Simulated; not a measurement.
# Phonons of KNbO3 (cubic perovskite, Pm-3m) at temperature

Method: the stochastic self-consistent harmonic approximation in a 2×2×2 supercell, PBEsol functional, plane-wave PAW. The cell was generated from a structure type, relaxed within its symmetry, and need not be the phase found at ambient conditions. The cell is fixed at its relaxed static size. Melting and transitions to other phases are not modelled. No magnetic order is allowed for. Frequencies in cm⁻¹ at q = (0.00, 0.00, 0.00) (fractions of the primitive reciprocal vectors), each column in ascending order, rows equal in every column written once; i marks an imaginary mode. The auxiliary (Gaussian) frequencies are positive by construction; the free-energy Hessian decides stability. At Γ the LO-TO splitting is left out.

```json
[
 {"harmonic": "202i", "Gaussian 100 K": "79", "Hessian 100 K": "67", "Gaussian 300 K": "126", "Hessian 300 K": "114", "Gaussian 800 K": "177", "Hessian 800 K": "160"},
 {"harmonic": "181", "Gaussian 100 K": "185", "Hessian 100 K": "185", "Gaussian 300 K": "191", "Hessian 300 K": "188", "Gaussian 800 K": "208", "Hessian 800 K": "199"},
 {"harmonic": "240", "Gaussian 100 K": "255", "Hessian 100 K": "253", "Gaussian 300 K": "259", "Hessian 300 K": "255", "Gaussian 800 K": "271", "Hessian 800 K": "263"},
 {"harmonic": "486", "Gaussian 100 K": "509", "Hessian 100 K": "506", "Gaussian 300 K": "516", "Hessian 300 K": "511", "Gaussian 800 K": "524", "Hessian 800 K": "512"}
]
```

```json
{
  "pressure at 100 K in this cell": "1.69 ± 0.05 GPa",
  "pressure at 300 K in this cell": "2.16 ± 0.04 GPa",
  "pressure at 800 K in this cell": "3.71 ± 0.09 GPa",
  "pressure near 100 K by path-integral sampling of the fitted surface": "2.18 GPa",
  "pressure near 300 K by path-integral sampling of the fitted surface": "2.69 GPa",
  "pressure near 800 K by path-integral sampling of the fitted surface": "4.50 GPa",
  "static_pressure": "-0.01 GPa"
}
```

Over all wave vectors of the supercell the softest harmonic mode is 202i cm⁻¹ at q = (0.00, 0.00, 0.00); the softest of the Hessian is 67 cm⁻¹ at q = (0.00, 0.00, 0.00) at 100 K (error 6; the run's verdict: stable), 84 cm⁻¹ at q = (0.00, 0.50, 0.50) at 300 K (error 2; the run's verdict: stable), 97 cm⁻¹ at q = (0.00, 0.00, 0.50) at 800 K (error 2; the run's verdict: stable). A stable verdict is local, and a supercell this small can stiffen soft modes, so the symmetric phase can look stable where the real crystal is distorted.
